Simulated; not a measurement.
# H2 on monolayer 1H WS2, one in a 3x3 cell, started at the site 'bridge S-S (span 3.2 Å)'

Host crystal: monolayer 1H WS2, with a band gap (PBE, scalar-relativistic without spin-orbit coupling).

Calculation: PBE with D3(BJ) dispersion (plane waves to 420 eV, PAW).

Slab: 29 atoms; k 2x2x1, smearing 0.01 eV, dipole-corrected; 1 atoms held, the rest relaxed; no symmetry held; no spin, no spin-orbit, no U. At the end no host atom lies within bonding distance. In D3-corrected PBE it is, or lies within 0.03 eV of, the lowest of the starts that converged.

```
Property                                                                                                                                         Result
--------------------------------------------------------------------------------------  ---------------------------------------------------------------
adsorption energy against H2(g)                                                                                                             -6.4 kJ/mol
change of the step from the bottom to the top vacuum level, against the clean slab                                                            -0.006 eV
energy released by relaxation                                                                                                                   0.87 eV
height of the binding atom over the mean of the host atoms within 0.3 Å of the top one                                                          2.771 Å
nearest host atoms of the binding atom                                                                            S at 3.11 Å, S at 3.45 Å, S at 3.49 Å
largest move of a host atom                                                                                                                      0.01 Å
note                                                                                    in the relaxation the adsorbate left its starting site by 1.1 Å
cost                                                                                                                            roughly 14 core-minutes
```

A negative adsorption energy means that the adsorbate is more stable on the surface than in its reference.
